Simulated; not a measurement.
A computed series for Fe2B: pressure series

Consider Fe₂B (space group I4/mcm, No. 140; a = 4.983 Å, c = 4.156 Å; ferromagnetic).

Cell and atoms are relaxed at each pressure.

Computed with PBEsol (PAW; 420 eV plane waves; spin-orbit coupling left out).

```
pressure (GPa)  volume per atom (Å³/atom)
--------------  -------------------------
-2                                  8.671
-1                                  8.635
0                                   8.600
0.3                                 8.589
0.7                                 8.575
1.5                                 8.548
3                                       ?
5                                   8.433
10                                  8.282
```

Question: Fit the third-order Birch–Murnaghan form P(V) = (3B₀/2)[(V₀/V)^(7/3) − (V₀/V)^(5/3)]·[1 + (3/4)(B₀′ − 4)((V₀/V)^(2/3) − 1)] (squares taken in P) to the rows shown and predict the withheld row.

Answer: Least squares on the printed values gives V₀ = 8.600 Å³/atom, B₀ = 246 GPa, B₀′ = 4.2; this predicts 8.498 Å³/atom, and the run gives 8.498 Å³/atom, in agreement.

The magnetic state is the one reached from the starting moments; the real material's order can differ, and small cells can't hold many antiferromagnetic ones. Load acts through the strain it causes; cell and atoms are relaxed under it. No phonon test of stability was made. No other phases were tried under pressure.
